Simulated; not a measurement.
# SrO: response to strain

The reference is SrO in the rock salt structure (space group Fm-3m, No. 225; a = 5.1949 Å). Axes: x, y, z lie along the cube axes.

Strains are applied to the cell and any free atomic positions relax; under biaxial strain the out-of-plane vector relaxes too.

Level of theory: plane-wave PAW DFT at the PBE level (unnamed code 420 eV), no spin-orbit coupling.

Candidates:
(a) biaxial strain −0.83 %, plane normal [111], relaxed out of plane
(b) biaxial strain −2.08 %, plane normal [111], relaxed out of plane
(c) biaxial strain −1.25 %, plane normal [111], relaxed out of plane
(d) biaxial strain +2.08 %, plane normal [111], relaxed out of plane

Notes on the quantities. energy relative to the base: free energy F.

### Question
Order them by energy relative to the base, lowest first.

### Answer
(a) biaxial strain −0.83 %, plane normal [111], relaxed out of plane (+1.4 meV/atom), (c) biaxial strain −1.25 %, plane normal [111], relaxed out of plane (+3.1 meV/atom), (d) biaxial strain +2.08 %, plane normal [111], relaxed out of plane (+8.0 meV/atom), (b) biaxial strain −2.08 %, plane normal [111], relaxed out of plane (+8.6 meV/atom)

Stability against distortions was not tested.
